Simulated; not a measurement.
Take BeS in the zinc blende structure (space group F-43m, No. 216; a = 4.876 Å) as the base. Axes: x, y, z lie along the cube axes.

Calculations: PBE, PAW, 420 eV (spin-orbit coupling left out).

Before the change:

| Quantity | Result |
|---|---|
| Smallest direct gap | 5.61 eV |
| Band gap | 3.15 eV |

Modification: a free-standing slab of 3 layers (6 atoms, 2 a layer) is cut normal to [110], with 15 Å of vacuum and the in-plane cell held at bulk.

### Question
Predict the new smallest direct gap.

### Answer
The smallest direct gap shrinks by 3.10 eV (5.61 eV → 2.51 eV).

### Question
Estimate the effect on the band gap.

### Answer
The band gap drops by 0.944 eV (3.15 eV → 2.20 eV).

### Question
Predict the new excess energy per area of both faces.

### Answer
The excess energy per area of both faces (slab less bulk energy over the cell's area: twice a surface energy) is 1.33 J/m².

Slab and bulk use different k-meshes, which limits the precision of the excess energy. Whether these cells are dynamically stable was not tested.
